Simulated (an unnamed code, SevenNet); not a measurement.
**GePd₂ (P-62m, No. 189; structure not from a measured cell): properties by level of theory**

| level (code) | lattice constant a (Å) | c axis length (Å) |
|---|---|---|
| SevenNet-0 (SevenNet) | 6.681 | ? |
| SevenNet-l3i5 (SevenNet) | ? | 3.546 |
| PBE (unnamed code) | 6.780 | ? |
| PBEsol (unnamed code) | 6.702 | ? |
| r²SCAN+rVV10 (unnamed code) | 6.677 | 3.462 |

Q: Some entries are withheld; supply them.

A: 
- SevenNet-0 (SevenNet), c axis length (Å): 3.623
- SevenNet-l3i5 (SevenNet), lattice constant a (Å): 6.743
- PBE (unnamed code), c axis length (Å): 3.485
- PBEsol (unnamed code), c axis length (Å): 3.403

Caveats: the relaxation could not lower the start's symmetry, so the cell can be a saddle point above a distorted one (SevenNet-0, SevenNet-l3i5, PBE, PBEsol, r²SCAN+rVV10). The unnamed code's density-functional and Hartree–Fock values are scalar-relativistic unless marked +SOC, with PAW data made under PBE.

The computed numbers hold no vibrational or temperature effects.
